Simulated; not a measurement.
# A computed series for PbS: point defects

The parent structure is an 8-atom supercell of PbS in the rock salt structure (space group Fm-3m, No. 225) at its relaxed geometry.

```
PbS
1.0
   -6.00904     0.00000     0.00000
    0.00000     0.00000     6.00904
    0.00000     6.00904     0.00000
S Pb
4 4
Direct
  0.00000   0.00000   0.00000
  0.50000   0.00000   0.50000
  0.50000   0.50000   0.00000
  0.00000   0.50000   0.50000
  0.50000   0.50000   0.50000
  0.00000   0.50000   0.00000
  0.00000   0.00000   0.50000
  0.50000   0.00000   0.00000
```

One neutral defect a cell, atoms relaxed at fixed cell.

The values are results of PBE/PAW, no spin-orbit coupling, earlier PAW set, not measurements.

| case | pressure | largest displacement of a host atom from its site in the perfect cell |
|---|---|---|
| perfect supercell | 0.1 GPa | – |
| O on a S site | 0.5 GPa | [?] |
| S on a Pb site (antisite), symmetric start | -2.9 GPa | 0.00 Å |
| Pb interstitial (started 2.60 Å from the nearest host atom) | [?] | [?] |
| Pb vacancy | [?] | 0.22 Å |
| H interstitial (started 2.60 Å from the nearest host atom), symmetric start | 0.5 GPa | 0.10 Å |

Complete the table.


- O on a S site, largest displacement of a host atom from its site in the perfect cell: 0.55 Å
- Pb interstitial (started 2.60 Å from the nearest host atom), pressure: 6.6 GPa
- Pb interstitial (started 2.60 Å from the nearest host atom), largest displacement of a host atom from its site in the perfect cell: 1.35 Å
- Pb vacancy, pressure: -2.4 GPa

PbS itself is non-magnetic; for the defect cells, other spin states were not ruled out. In so small a cell the defect repeats every few ångströms: this is an ordered compound, not a dilute defect. The mesh was chosen for an insulator and is coarse for the gapless case. Defects with a symmetric start kept the site's symmetry and may sit on a saddle; the others started slightly shaken. Starting moments died away, wholly or in part, for O on a S site and Pb interstitial (started 2.60 Å from the nearest host atom); another magnetic solution may exist.
